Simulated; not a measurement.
Input:

```xyz
14
Lattice="2.8764 0.0000 0.0000 0.0000 2.8764 0.0000 0.0000 0.0000 27.2036" Properties=species:S:1:pos:R:3 pbc="T T T"
F      0.7191    -0.7191     7.4781
Li     2.1573     0.7191     7.5470
F      2.1573    -2.1573     9.5363
Li     3.5955    -0.7191     9.5244
F      3.5955    -3.5955    11.5671
Li     5.0337    -2.1573    11.5692
F      5.0337    -5.0337    13.6018
Li     6.4719    -3.5955    13.6018
F      6.4719    -6.4719    15.6365
Li     7.9101    -5.0337    15.6344
F      7.9101    -7.9101    17.6673
Li     9.3484    -6.4719    17.6792
F      9.3484    -9.3484    19.7255
Li    10.7866    -7.9101    19.6566
```

No spin polarisation.

Computed with PBE (PAW; 420 eV plane waves; no spin-orbit coupling). Settings: 11×11×1 k-points, 0.05 eV Fermi–Dirac smearing. The cell is a slab with vacuum along z.

Task: What is the computed gap character?

Result: Indirect, X → Γ.

Task: Estimate the layer's space group (with vacuum).

Result: P4/mmm (No. 123).

Task: What band gap does the calculation give?

Result: 6.84 eV.

Task: Estimate the smallest direct gap.

Result: 6.96 eV.

No phonon test of stability was made. The cell was made from LiF in the rock salt structure (space group Fm-3m, No. 225) by this change: a free-standing slab of 7 layers (14 atoms, 2 a layer) is cut normal to the z axis, with 15 Å of vacuum and the in-plane cell held at bulk.
